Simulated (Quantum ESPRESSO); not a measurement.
Input and output of a self-consistent single point for YCuO₂ (P1, 4 atoms in the cell) (Quantum ESPRESSO).

Level of theory: LDA (PZ), PSlibrary PAW (LDA) pseudopotentials (plane waves; Quantum ESPRESSO).

The change in words: atoms moved at random. Reference geometry:
```xyz
4
Lattice="1.7653 1.0192 5.6727 -1.7653 1.0192 5.6727 0.0000 -2.0384 5.6727" Properties=species:S:1:pos:R:3 pbc="T T T"
Y      0.0000     0.0000     8.5091
Cu     0.0000     0.0000     0.0000
O      0.0000     0.0000     1.8114
O      0.0000     0.0000    15.2068
```

Reference input (self-consistent single point, DFT, LDA (PZ), plane waves, PSlibrary PAW (LDA) pseudopotentials): ecutwfc = 55 Ry; ecutrho = 385 Ry; occupations = fixed; K_POINTS = automatic 6 6 6 0 0 0; nbnd = 25; conv_thr = 1e-10 Ry. This run's input differs from it in these lines:

```diff
@@ -10,3 +10,3 @@
    ibrav = 0
-   celldm(1) = 11.3910031389
+   celldm(1) = 11.3910030593
    nat = 4
@@ -26,10 +26,10 @@
 CELL_PARAMETERS alat
-   0.2928618829     0.1690838869     0.9410858392
-  -0.2928618829     0.1690838869     0.9410858392
-   0.0000000000    -0.3381677739     0.9410858392
+   0.2928618492     0.1690839088     0.9410858458
+  -0.2928618492     0.1690839088     0.9410858458
+   0.0000000000    -0.3381678176     0.9410858458
 ATOMIC_POSITIONS crystal
-Y     0.5000000000    0.5000000000    0.5000000000
-Cu    0.0000000000    0.0000000000    0.0000000000
-O     0.1064390000    0.1064390000    0.1064390000
-O     0.8935610000    0.8935610000    0.8935610000
+Y     0.5045910000    0.5105230000    0.4865360000
+Cu   -0.0124140000    0.0148050000   -0.0066250000
+O     0.1189420000    0.0975690000    0.1051360000
+O     0.8888810000    0.8771030000    0.9149530000
 K_POINTS automatic
```

Output (repeated stretches shortened):

```
     Self-consistent Calculation

     iteration #  1     ecut=    55.00 Ry     beta= 0.70

     total energy              =    -564.08957639 Ry
     estimated scf accuracy    <       1.19286458 Ry

     iteration #  2     ecut=    55.00 Ry     beta= 0.70

     total energy              =    -564.04997238 Ry
     estimated scf accuracy    <       3.70084014 Ry

     iteration #  3     ecut=    55.00 Ry     beta= 0.70

     total energy              =    -564.69693752 Ry
     estimated scf accuracy    <       0.13036833 Ry

   [... 10 blocks of this kind left out ...]

     iteration # 14     ecut=    55.00 Ry     beta= 0.70

     total energy              =    -564.76220697 Ry
     estimated scf accuracy    <          1.4E-10 Ry

     iteration # 15     ecut=    55.00 Ry     beta= 0.70
     End of self-consistent calculation

     Number of k-points >= 100: set verbosity='high' to print the bands.

     highest occupied, lowest unoccupied level (ev):     7.3954    9.9905

!    total energy              =    -564.76220697 Ry
     estimated scf accuracy    <          1.2E-12 Ry

     convergence has been achieved in  15 iterations

     Forces acting on atoms (cartesian axes, Ry/au):

     atom    1 type  1   force =     0.00955757   -0.02300809   -0.00773596
     atom    2 type  2   force =     0.00948610   -0.00448281    0.03212359
     atom    3 type  3   force =    -0.01382084    0.00155912   -0.02408863
     atom    4 type  3   force =    -0.00522283    0.02593178   -0.00029900

     Total force =     0.057412     Total SCF correction =     0.000001

          total   stress  (Ry/bohr**3)                   (kbar)     P=      -55.31
  -0.00034818  -0.00001194   0.00002328          -51.22       -1.76        3.42
  -0.00001194  -0.00024208   0.00011386           -1.76      -35.61       16.75
   0.00002328   0.00011386  -0.00053764            3.42       16.75      -79.09

   JOB DONE.
```

The run converged in 15 iterations. Against the reference run the free energy goes up by 16.0 meV/atom, the pressure goes from -5.94 to -5.53 GPa, the largest force goes from 0.100 to 0.869 eV/Å and the gap on the mesh goes from 2.612 to 2.595 eV.

The starting cell comes from a database of computed structures (which also holds hypothetical and non-ambient phases and stackings), without a prior relaxation at this level. For this run, on top of that: atoms moved at random. With a pressure of about -6 GPa the cell is away from its equilibrium volume at this level.

Cost on one core of a shared machine: roughly 6 min.
